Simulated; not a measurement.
Response to strain in PbI2

Take PbI2 in the CdI2 type structure (space group P-3m1, No. 164) as the base.

```
PbI2
1.0
    4.55901     0.00000     0.00000
   -2.27951     3.94822     0.00000
    0.00000     0.00000     6.97266
Pb I
1 2
Direct
  0.00000   0.00000   0.00000
  0.33333   0.66667   0.27094
  0.66667   0.33333   0.72906
```

Cartesian axes are those of the cell as printed.

Strains are applied to the cell and any free atomic positions relax; under biaxial strain the out-of-plane vector relaxes too; under stress the whole cell relaxes.

All numbers come from Kohn–Sham DFT with the PBE-D3(BJ) functional, run with PAW and 420 eV plane waves, no SOC.

| case | band gap | gap character | volume per atom | width of the top valence band |
|---|---|---|---|---|
| base | 2.18 eV | direct at A | 41.84 Å³ | 0.95 eV |
| biaxial strain −0.56 %, plane normal [001], relaxed out of plane | 2.19 eV | direct at A | 41.60 Å³ | 1.00 eV |
| biaxial strain +1.84 %, plane normal [001], relaxed out of plane | 2.16 eV | direct at A | 42.57 Å³ | 0.78 eV |
| isotropic strain −5.67 % | 1.83 eV | direct at A | 35.12 Å³ | 2.02 eV |
| uniaxial strain ε_zz = +4.71 % | 2.34 eV | direct at A | 43.81 Å³ | 0.81 eV |
| uniaxial stress, 1 GPa compression along z | ___ | ___ | ___ | 0.95 eV |

What belongs in the blanks?


- uniaxial stress, 1 GPa compression along z, band gap: 1.96 eV
- uniaxial stress, 1 GPa compression along z, gap character: indirect, H → A
- uniaxial stress, 1 GPa compression along z, volume per atom: 40.80 Å³

Spin-orbit coupling, missing from the scalar runs, can matter with I and Pb. Beyond what the load breaks, stability against distortions was not tested.
